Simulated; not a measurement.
Partial pair distribution functions of a relaxed model of amorphous Al28O42Cu2, broadened by 0.06 Å; density 3.28 g/cm³. Computed with PBE, scalar-relativistic without spin-orbit coupling (plane waves to 420 eV, PAW).

Preparation: random packing, a CHGNet melt and quench, and a DFT relaxation. O atoms were pushed apart under 1.9 Å during the dynamics, to hinder bonds among them. The hot cell started wider than the set density and was brought back towards it in steps. It is the lowest in DFT energy of 2 quenches. It is a model cell: composition and starting density were chosen by hand, and all elements were melted together. No dispersion term was used. Its density started from a set value of 3.28 and ended at 3.28 g/cm³. Cooling (nominally 340 K/ps over its main leg) ran many orders faster than in experiment, which tends to leave more defects and strain. One small periodic cell is one sample of the glass; other quenches scatter about these values. The volume was free in the relaxation, at fixed shape. Stress components on the final sampling reach 1.7 GPa. On a 2×2×2 Γ-centred mesh force components of up to 0.40 eV/Å stay, since the relaxation ran on the zone centre alone.

```csv
r (Å),g Al-O,g O-Cu,g Al-Al,g O-O
1.50,0.00,0.00,0.00,0.00
1.60,0.18,0.00,0.00,0.00
1.70,2.70,0.05,0.00,0.00
1.80,8.53,1.38,0.00,0.00
1.90,5.51,2.52,0.00,0.00
2.00,1.88,0.31,0.00,0.00
2.10,0.56,0.38,0.00,0.00
2.20,0.24,1.07,0.00,0.00
2.30,0.17,0.92,0.00,0.07
2.40,0.18,1.07,0.00,0.61
2.50,0.14,1.03,0.07,1.25
2.60,0.07,1.47,0.36,1.78
2.70,0.06,0.41,0.87,2.59
2.80,0.15,0.07,1.72,3.34
2.90,0.24,0.51,2.46,2.97
3.00,0.41,0.36,2.03,2.40
3.10,0.59,0.70,2.17,1.63
3.20,0.84,0.85,2.74,0.81
3.30,0.95,1.94,2.22,0.55
3.40,1.28,2.31,1.79,0.49
3.50,1.27,1.47,1.18,0.54
3.60,1.17,1.28,0.98,0.47
3.70,1.03,1.33,0.84,0.48
3.80,0.84,1.38,0.50,0.71
3.90,1.03,1.17,0.32,0.96
4.00,1.30,0.96,0.47,0.60
4.10,1.50,0.87,0.88,0.38
4.20,1.34,1.03,0.80,0.57
4.30,1.41,1.24,0.54,0.56
4.40,1.42,0.99,0.65,0.65
4.50,1.64,1.16,0.63,0.93
4.60,1.37,0.89,0.51,1.05
```

Within 2.54 Å each Al has 4.68 O neighbours on average.
